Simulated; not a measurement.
Start of a relaxation of Ga(P,As) alloy cell Ga2AsP (zinc blende start), prepared with a machine-learned potential:

```yaml
crystal:
  lattice:
    - [0.00000, 5.62467, 5.62467]
    - [5.62392, 0.00036, 5.62431]
    - [5.62392, 5.62431, 0.00036]
  atoms:
    - { symbol: Ga, position: [0.99630, 0.99561, 0.99561] }
    - { symbol: Ga, position: [0.00876, 0.99175, 0.50837] }
    - { symbol: Ga, position: [0.00876, 0.50837, 0.99175] }
    - { symbol: Ga, position: [0.01249, 0.49561, 0.49561] }
    - { symbol: Ga, position: [0.50406, 0.00443, 0.00443] }
    - { symbol: Ga, position: [0.49112, 0.00837, 0.49175] }
    - { symbol: Ga, position: [0.49112, 0.49175, 0.00837] }
    - { symbol: Ga, position: [0.48709, 0.50443, 0.50443] }
    - { symbol: As, position: [0.12469, 0.12496, 0.12496] }
    - { symbol: P, position: [0.12486, 0.12514, 0.62514] }
    - { symbol: P, position: [0.12486, 0.62514, 0.12514] }
    - { symbol: P, position: [0.12474, 0.62496, 0.62496] }
    - { symbol: P, position: [0.62533, 0.12496, 0.12496] }
    - { symbol: As, position: [0.62521, 0.12479, 0.62479] }
    - { symbol: As, position: [0.62521, 0.62479, 0.12479] }
    - { symbol: As, position: [0.62539, 0.62496, 0.62496] }
```

These are PBE (plane waves to 420 eV, PAW) values and carry that method's errors. Scalar-relativistic, without spin–orbit coupling. Its k-point mesh 4×4×4, Fermi–Dirac width 0.01 eV.

Held fixed: nothing of the cell; free forces relaxed under 0.03 eV/Å.

Q: What does it relax into, and how much energy is released?

A: The energy falls by 0.081 eV, and the end has space group Ima2, which the start had and the run cannot lower.

```yaml
crystal:
  lattice:
    - [0.00000, 5.62270, 5.62270]
    - [5.62181, 0.00010, 5.62260]
    - [5.62181, 5.62260, 0.00010]
  atoms:
    - { symbol: Ga, position: [0.99850, 0.99744, 0.99744] }
    - { symbol: Ga, position: [0.00520, 0.99549, 0.50453] }
    - { symbol: Ga, position: [0.00520, 0.50453, 0.99549] }
    - { symbol: Ga, position: [0.00662, 0.49744, 0.49744] }
    - { symbol: Ga, position: [0.50231, 0.00269, 0.00269] }
    - { symbol: Ga, position: [0.49478, 0.00453, 0.49549] }
    - { symbol: Ga, position: [0.49478, 0.49549, 0.00453] }
    - { symbol: Ga, position: [0.49231, 0.50269, 0.50269] }
    - { symbol: As, position: [0.12492, 0.12503, 0.12503] }
    - { symbol: P, position: [0.12508, 0.12492, 0.62492] }
    - { symbol: P, position: [0.12508, 0.62492, 0.12492] }
    - { symbol: P, position: [0.12482, 0.62505, 0.62505] }
    - { symbol: P, position: [0.62508, 0.12505, 0.12505] }
    - { symbol: As, position: [0.62515, 0.12485, 0.62485] }
    - { symbol: As, position: [0.62515, 0.62485, 0.12485] }
    - { symbol: As, position: [0.62501, 0.62503, 0.62503] }
```
